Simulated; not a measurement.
For NiTe (P6₃/mmc, No. 194; start mp-203), LDA (plane waves, PAW) gives:

| Quantity | Result |
|---|---|
| equilibrium lattice constant a | 3.937 Å |
| lattice parameter c | 5.132 Å |

### Question
What does PBE-D4 (plane waves, PAW) give for the same quantities?

### Answer

- lattice constant a: 3.979 Å (goes up by 1.1 %)
- lattice parameter c: 5.254 Å (increases by 2.4 %)

Changes are worked out from the printed values.

Unless a cell is named, each level is at its own relaxed cell (LDA 17.22, PBE-D4 18.01 Å³/atom).

The crystal itself was run without spin with LDA, PBE-D4.

Caveats: the relaxation could not lower the start's symmetry, so the cell can be a saddle point above a distorted one (LDA, PBE-D4). The program's density-functional and Hartree–Fock values are scalar-relativistic unless marked +SOC, with PAW data made under PBE.

A start named mp-… is a Materials Project structure, which can be a computed phase never made.
